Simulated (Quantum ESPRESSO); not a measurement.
A self-consistent single point of CuInS2 (I-42d, 8 atoms in the cell) with Quantum ESPRESSO.

Level of theory: revPBE-D3(BJ), PSlibrary PAW (PBE) pseudopotentials (plane waves; Quantum ESPRESSO).

```yaml
crystal:
  lattice:
    - [-2.77408, 2.77408, 5.59338]
    - [2.77408, -2.77408, 5.59338]
    - [2.77408, 2.77408, -5.59338]
  atoms:
    - { symbol: In, position: [0.50000, 0.50000, 0.00000] }
    - { symbol: In, position: [0.25000, 0.75000, 0.50000] }
    - { symbol: Cu, position: [0.00000, 0.00000, 0.00000] }
    - { symbol: Cu, position: [0.75000, 0.25000, 0.50000] }
    - { symbol: S, position: [0.87500, 0.89500, 0.52000] }
    - { symbol: S, position: [0.10500, 0.62500, 0.98000] }
    - { symbol: S, position: [0.37500, 0.35500, 0.48000] }
    - { symbol: S, position: [0.64500, 0.12500, 0.02000] }
```

Reference input (self-consistent single point, DFT, PBE, plane waves, PSlibrary PAW (PBE) pseudopotentials): ecutwfc = 50 Ry; ecutrho = 300 Ry; occupations = smearing; smearing = gauss; degauss = 0.00147 Ry; K_POINTS = automatic 4 4 4 0 0 0; conv_thr = 1e-10 Ry; mixing_beta = 0.3. This run's input differs from it in these lines:

```diff
@@ -17,2 +17,6 @@
  degauss = 0.00147,
+ input_dft = 'revpbe',
+ vdw_corr = 'grimme-d3',
+ dftd3_version = 4,
+ dftd3_threebody = .false.,
 /
```

The program printed (abridged):

```
     Self-consistent Calculation

     iteration #  1     ecut=    50.00 Ry     beta= 0.30

     Threshold (ethr) on eigenvalues was too large:
     Diagonalizing with lowered threshold

     total energy              =   -1515.64353303 Ry
     estimated scf accuracy    <       0.37508001 Ry

     iteration #  2     ecut=    50.00 Ry     beta= 0.30

     total energy              =   -1515.67559106 Ry
     estimated scf accuracy    <       0.08628111 Ry

     iteration #  3     ecut=    50.00 Ry     beta= 0.30

     total energy              =   -1515.68783226 Ry
     estimated scf accuracy    <       0.03208204 Ry

   [... 11 blocks of this kind left out ...]

     iteration # 15     ecut=    50.00 Ry     beta= 0.30

     total energy              =   -1515.69101938 Ry
     estimated scf accuracy    <          1.1E-10 Ry

     iteration # 16     ecut=    50.00 Ry     beta= 0.30
     End of self-consistent calculation

     the Fermi energy is     7.5296 ev

!    total energy              =   -1515.69101938 Ry
     estimated scf accuracy    <          5.5E-12 Ry
     smearing contrib. (-TS)   =      -0.00000000 Ry
     internal energy E=F+TS    =   -1515.69101938 Ry

     DFT-D3 Dispersion         =      -0.36239548 Ry

     convergence has been achieved in  16 iterations

     Forces acting on atoms (cartesian axes, Ry/au):

     atom    1 type  1   force =    -0.00000000   -0.00000000   -0.00000000
     atom    2 type  1   force =     0.00000000    0.00000000    0.00000000
     atom    3 type  2   force =    -0.00000000    0.00000000    0.00000000
     atom    4 type  2   force =     0.00000000    0.00000000    0.00000000
     atom    5 type  3   force =     0.02119035    0.00000000    0.00000000
   [... lines left out ...]

     Total force =     0.042381     Total SCF correction =     0.000002

          total   stress  (Ry/bohr**3)                   (kbar)     P=      -25.56
  -0.00016830  -0.00000000  -0.00000000          -24.76       -0.00       -0.00
   0.00000000  -0.00016830  -0.00000000            0.00      -24.76       -0.00
  -0.00000000  -0.00000000  -0.00018459           -0.00       -0.00      -27.15

   JOB DONE.
```

The run converged in 16 iterations. Against the reference run the pressure goes from 0.95 to -2.56 GPa, the largest force goes from 0.557 to 0.545 eV/Å and the gap on the mesh goes from 0.095 to 0.159 eV.

The starting cell has typed, rounded lattice constants, without a prior relaxation at this level. Its lattice was rescaled by a random factor within 2.5 % of one. Spin polarisation is off.

Cost on one core of a shared machine: roughly 3 min.
